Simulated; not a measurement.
```xyz
8
Lattice="2.6675 0.0000 0.0000 -1.3338 2.3101 0.0000 0.0000 0.0000 33.5610" Properties=species:S:1:pos:R:3 pbc="T T T"
Ru     0.0000     1.5401     9.0995
Ru     1.3338     0.7700    11.2018
Ru     0.0000     1.5401    13.3344
Ru     1.3338     0.7700    15.4557
Rh     1.3338     0.7700    17.9119
Rh     0.0000     0.0000    20.1247
Rh     0.0000     1.5401    22.3145
Rh     1.3338     0.7700    24.4843
```

These are PBE+D3(BJ) (plane waves to 420 eV, PAW) values and carry that method's errors. Scalar-relativistic, without spin–orbit coupling; the runs are not spin-polarised. Its k-point mesh 18×18×1, Fermi–Dirac width 0.05 eV. A dipole correction is on.

### Question
Name the layers and their stacking, and give its binding.

### Answer
Rh-slab (1×1) on Ru-slab (1×1), started at parallel, shifted by (2/3,1/3) (facing Rh atop Ru, held by symmetry; layers strained to one cell); the local minimum reached from a spacing of 2.6 Å, and another start can end elsewhere.
- step of the vacuum level across the stack (top less bottom): +0.07 eV
- in-plane strain of Rh-slab against the same thin slab relaxed alone: +0.4 %
- interaction energy of the frozen layers: -307.4 meV/Å²
- interaction energy without the D3 term at this geometry: -210.3 meV/Å²
- work functions of the lower and upper faces: 5.10 and 5.17 eV
